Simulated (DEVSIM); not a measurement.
Structure: abrupt CdTe p-n junction, at 350 K.

```csv
layer (left to right),material,thickness (μm),Nd (cm⁻³),Na (cm⁻³),τn (s),τp (s)
1,CdTe,4.00,-,2.3e16,1.4e-9,1.4e-9
2,CdTe,2.10,2.1e13,-,1.4e-9,1.4e-9
```

Left contact: ohmic. Right contact: ohmic. Voltage is applied to the left contact. Recombination: SRH at mid-gap, radiative, Auger. Mobility is μmin + (μ − μmin)/(1 + (N/Nref)^α).

This is a model device: material constants are rounded textbook-type values typed into the input, and sizes, dopings and lifetimes were drawn at random. Values at 300 K; Nc and Nv go as T^1.5, mobilities as T to minus their exponent, the gap by Varshni's rule with the affinity fixed.

```
parameter            CdTe
----------------  -------
gap (eV)              1.5
affinity (eV)        4.28
permittivity         10.2
Nc (cm⁻³)            8e17
Nv (cm⁻³)          1.8e19
μn (cm²/Vs)          1000
μp (cm²/Vs)            80
μn,min                100
μp,min                 10
Nref,n               1e17
Nref,p               1e17
αn                    0.6
αp                    0.6
T exponent of μn      1.7
T exponent of μp      1.5
B (cm³/s)           1e-10
Cn (cm⁶/s)          1e-30
Cp (cm⁶/s)          1e-30
Varshni α (eV/K)  0.00031
Varshni β (K)         108
```

Simulated with DEVSIM: 1D drift-diffusion, Boltzmann statistics, complete ionisation; no tunnelling, impact ionisation, image-force lowering or self-heating.

Task: Tabulate band edges, carrier densities and field at 1.1 V on the left contact.

Result: Energies count from the Fermi level of the right contact; mesh points crowd at the junctions.

| x (μm) | Ec (eV) | Ev (eV) | n (cm⁻³) | p (cm⁻³) | field (V/cm) |
|---|---|---|---|---|---|
| 0.000 | 0.178 | -1.308 | < 1e2 | 2.3e16 | 51 |
| 0.02592 | 0.178 | -1.308 | 1.9e11 | 2.3e16 | 51 |
| 0.07947 | 0.178 | -1.308 | 5.9e11 | 2.3e16 | 51 |
| 0.1817 | 0.178 | -1.307 | 1.3e12 | 2.3e16 | 51 |
| 0.5178 | 0.180 | -1.305 | 3.8e12 | 2.3e16 | 51 |
| 1.096 | 0.183 | -1.302 | 8.1e12 | 2.3e16 | 51 |
| 2.231 | 0.189 | -1.297 | 1.9e13 | 2.3e16 | 50 |
| 3.343 | 0.194 | -1.291 | 3.8e13 | 2.3e16 | 48 |
| 3.681 | 0.196 | -1.289 | 4.6e13 | 2.3e16 | 47 |
| 3.858 | 0.197 | -1.289 | 5.1e13 | 2.3e16 | -16 |
| 3.944 | 0.193 | -1.292 | 6.1e13 | 2.0e16 | -1400 |
| 3.994 | 0.175 | -1.310 | 1.1e14 | 1.1e16 | -7300 |
| 4.015 | 0.159 | -1.327 | 2.0e14 | 6.3e15 | -6600 |
| 4.057 | 0.139 | -1.347 | 3.9e14 | 3.2e15 | -3500 |
| 4.179 | 0.118 | -1.368 | 7.8e14 | 1.3e15 | -600 |
| 4.392 | 0.118 | -1.368 | 7.9e14 | 8.4e14 | 280 |
| 4.830 | 0.137 | -1.349 | 4.6e14 | 4.7e14 | 560 |
| 5.459 | 0.193 | -1.292 | 1.1e14 | 2.0e14 | 1400 |
| 5.869 | 0.269 | -1.217 | 3.0e13 | 1.2e14 | 2300 |
| 5.995 | 0.298 | -1.187 | 2.4e13 | 7.7e13 | 2500 |
| 6.061 | 0.315 | -1.170 | 2.2e13 | 3.6e13 | 2500 |
| 6.100 | 0.325 | -1.160 | 2.1e13 | 440 | 2600 |
